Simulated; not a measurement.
## Hypothetical rock salt ZnS: response to strain

Start from ZnS in the rock salt structure (space group Fm-3m, No. 225; a = 5.0181 Å; a hypothetical phase, not in the database extracts checked; relaxed with 0.1 eV smearing). Axes: x, y, z lie along the cube axes.

Strains are applied to the cell and any free atomic positions relax; under biaxial strain the out-of-plane vector relaxes too.

All numbers come from PBEsol (PAW; 420 eV plane waves; without spin-orbit coupling).

Notes on the quantities. energy relative to the base: free energy F; pressure: mean of the normal stresses, compression positive.

| change | energy relative to the base | volume per atom | pressure | space group |
|---|---|---|---|---|
| base | 0 meV/atom | 15.80 Å³ | 0.0 GPa | Fm-3m (No. 225) |
| biaxial strain −3.88 %, plane normal [001], relaxed out of plane | +30 meV/atom | 15.14 Å³ | 5.8 GPa | I4/mmm (No. 139) |
| biaxial strain −1.13 %, plane normal [001], relaxed out of plane | +2.3 meV/atom | 15.60 Å³ | 1.4 GPa | I4/mmm (No. 139) |
| isotropic strain −2.90 % | +41 meV/atom | 14.46 Å³ | 10.7 GPa | Fm-3m (No. 225) |
| isotropic strain −1.15 % | +6.1 meV/atom | 15.26 Å³ | 3.7 GPa | Fm-3m (No. 225) |
| isotropic strain +1.39 % | +8.1 meV/atom | 16.46 Å³ | -3.7 GPa | Fm-3m (No. 225) |
| uniaxial strain ε_zz = −1.49 % | +1.9 meV/atom | 15.56 Å³ | 1.6 GPa | I4/mmm (No. 139) |
| uniaxial strain ε_zz = −0.48 % | +0.2 meV/atom | 15.72 Å³ | 0.5 GPa | I4/mmm (No. 139) |
| tensor shear ε_yz = −3.83 % | +16 meV/atom | 15.77 Å³ | 0.2 GPa | Immm (No. 71) |
| tensor shear ε_yz = −2.09 % | +4.7 meV/atom | 15.79 Å³ | 0.1 GPa | Immm (No. 71) |

Stability against distortions was not tested. The base started in Pnma and relaxed to Fm-3m at this level. The final runs are not spin-polarised.
